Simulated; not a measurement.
## ZnInGaO4 with two functionals, biaxial strain −1.21 %, plane normal [001], relaxed out of plane

Consider an ordered model of ZnInGaO₄ (space group R3m, No. 160): Ga and Zn fill separate layers here, whereas in the real crystal (R-3m) they share one site at random.

```yaml
crystal:
  lattice:
    - [1.67802, 0.96880, 8.70383]
    - [-1.67802, 0.96880, 8.70383]
    - [0.00000, -1.93761, 8.70383]
  atoms:
    - { symbol: In, position: [0.99692, 0.99692, 0.99692] }
    - { symbol: Ga, position: [0.21295, 0.21295, 0.21295] }
    - { symbol: Zn, position: [0.78120, 0.78120, 0.78120] }
    - { symbol: O, position: [0.13648, 0.13648, 0.13648] }
    - { symbol: O, position: [0.87896, 0.87896, 0.87896] }
    - { symbol: O, position: [0.28877, 0.28877, 0.28877] }
    - { symbol: O, position: [0.70473, 0.70473, 0.70473] }
```

Cartesian axes are those of the cell as printed.

(Cell as relaxed with PBE.)

Levels (PAW): PBE (420 eV, without spin-orbit coupling); r2SCAN (500 eV, spin-orbit coupling left out).

Each level relaxes its own structure.

```csv
base,PBE,r2SCAN
volume per atom,12.13 Å³,11.64 Å³
lattice parameter a,3.356 Å,3.311 Å
band gap,1.11 eV,1.77 eV
```

Perturbation: biaxial strain −1.21 %, plane normal [001], relaxed out of plane (Cartesian); in-plane vectors clamped, the third vector and the atoms free.

| quantity | PBE | r2SCAN |
|---|---|---|
| shift of the gap caused by the change | +0.01 eV | (withheld) |
| pressure (mean of the normal stresses, compression positive) | 21.7 kbar | (withheld) |
| ratio −ε⊥/ε∥ | 0.93 | (withheld) |
| valence-band top at Γ (three highest levels, from the VBM) | 0.00, 0.00, -0.52 eV | (withheld) |

### Question
Predict the r2SCAN column.

### Answer

- shift of the gap caused by the change, r2SCAN: +0.01 eV
- pressure (mean of the normal stresses, compression positive), r2SCAN: 24.9 kbar
- ratio −ε⊥/ε∥, r2SCAN: 0.95
- valence-band top at Γ (three highest levels, from the VBM), r2SCAN: 0.00, 0.00, -0.64 eV

PBE's pressure lies 3.2 kbar below r2SCAN's; the two agree on the shift of the gap caused by the change. Neither level is exact; r2SCAN is the comparison here, not a measurement.

No phonon test of stability was made.
